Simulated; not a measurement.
InP in the zinc blende type, held in plane at the (001) lattices named and relaxed along the normal at PBE; compressive side. Left out are strains over 5 %, unequal in-plane strains and gaps under 0.1 eV.

Values marked by level come from PBE (plane waves to 420 eV, PAW); HSE06 with spin-orbit coupling (plane waves to 420 eV, PAW). Geometries and values that name no level are of the first. Values not marked SOC have no spin–orbit coupling; PBE gaps are too small against experiment. HSE06 ran on meshes of its own (4×4×3); its edges and gaps are taken over the mesh and over extra points off it, mostly where PBE has its edges.

```csv
in-plane lattice of,in-plane strain (%),HSE06+SOC gap (eV)
GaAs -1 %,-4.510,1.24
GaAs,-3.550,1.24
Ge,-3.230,1.23
InP -2 %,-1.970,1.22
GaAs +2 %,-1.620,1.21
```

Does y = a + b x describe these rows, with x the second column and y the third?

The values span 0.03 only, too little against their rounding to fit.
